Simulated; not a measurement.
# Rh, response to strain

Start from Rh in the fcc (Cu type) structure (space group Fm-3m, No. 225; a = 3.832 Å; relaxed with 0.1 eV smearing). Axes: x, y, z lie along the cube axes.

Strains are applied to the cell and any free atomic positions relax; under biaxial strain the out-of-plane vector relaxes too; under stress the whole cell relaxes.

Calculations: Kohn–Sham DFT with the PBE functional, run with PAW and 420 eV plane waves, scalar-relativistic without spin-orbit coupling, earlier PAW set.

Notes on the quantities. energy relative to the base: free energy F; pressure: mean of the normal stresses, compression positive.

```csv
case,energy relative to the base,space group,pressure,shortest interatomic distance
base,0 meV/atom,Fm-3m (No. 225),0.0 GPa,2.710 Å
"biaxial strain −2.33 %, plane normal [001], relaxed out of plane",+22 meV/atom,I4/mmm (No. 139),7.5 GPa,2.647 Å
"biaxial strain +0.69 %, plane normal [001], relaxed out of plane",+1.7 meV/atom,I4/mmm (No. 139),-1.9 GPa,2.711 Å
"biaxial strain +1.14 %, plane normal [001], relaxed out of plane",?,I4/mmm (No. 139),?,?
"biaxial strain +3.58 %, plane normal [110], relaxed out of plane",+54 meV/atom,Immm (No. 71),-10.7 GPa,2.660 Å
"biaxial strain −0.38 %, plane normal [111], relaxed out of plane",+0.7 meV/atom,R-3m (No. 166),1.5 GPa,2.699 Å
uniaxial strain ε_yy = −3.77 %,+27 meV/atom,I4/mmm (No. 139),11.0 GPa,2.659 Å
uniaxial strain ε_zz = −2.57 %,+12 meV/atom,I4/mmm (No. 139),7.2 GPa,2.675 Å
"uniaxial stress, 2 GPa tension along z",+0.6 meV/atom,I4/mmm (No. 139),–,2.704 Å
"uniaxial stress, 8 GPa compression along z",+9.4 meV/atom,I4/mmm (No. 139),–,2.686 Å
```

### Question
Some entries are withheld; estimate them.

### Answer

- biaxial strain +1.14 %, plane normal [001], relaxed out of plane, energy relative to the base: +4.7 meV/atom
- biaxial strain +1.14 %, plane normal [001], relaxed out of plane, pressure: -3.0 GPa
- biaxial strain +1.14 %, plane normal [001], relaxed out of plane, shortest interatomic distance: 2.712 Å

A biaxial case was relaxed in a doubled cell and then solved in the primitive one. Beyond what the load breaks, stability against distortions was not tested. All final runs are without spin polarisation. Rh lies near a magnetic instability that expansion can trigger; it was not tested.
